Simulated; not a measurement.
Consider SiC in the zinc blende structure (space group F-43m, No. 216; a = 4.357 Å). Axes: x, y, z lie along the cube axes.

The values are results of plane-wave PAW DFT at the PBEsol level (unnamed code 420 eV), scalar-relativistic without spin-orbit coupling, not measurements.

Before the change:

The valley order is X along ⟨100⟩ 1.24 eV, the smallest direct gap is 4.45 eV and the valence-band top at Γ is 0.00, 0.00, 0.00 eV.

One thing is altered: biaxial strain −0.50 %, plane normal [001], relaxed out of plane (Cartesian); in-plane vectors clamped, the third vector and the atoms free.

Task: Estimate the effect on the valley order, energy relative to the base, smallest direct gap and valence-band top at Γ.

Result: The valley order (the lowest conduction-band minima on the path, energy above the VBM, named in the base's zone) goes from X along ⟨100⟩ 1.24 eV to X along [010] 1.19 eV; X along [001] 1.27 eV; the energy increases by 0.7 meV/atom; the smallest direct gap remains 4.45 eV; the valence-band top at Γ (three highest levels, from the VBM) changes from 0.00, 0.00, 0.00 eV to 0.00, 0.00, -0.06 eV.

No phonon test of stability was made.
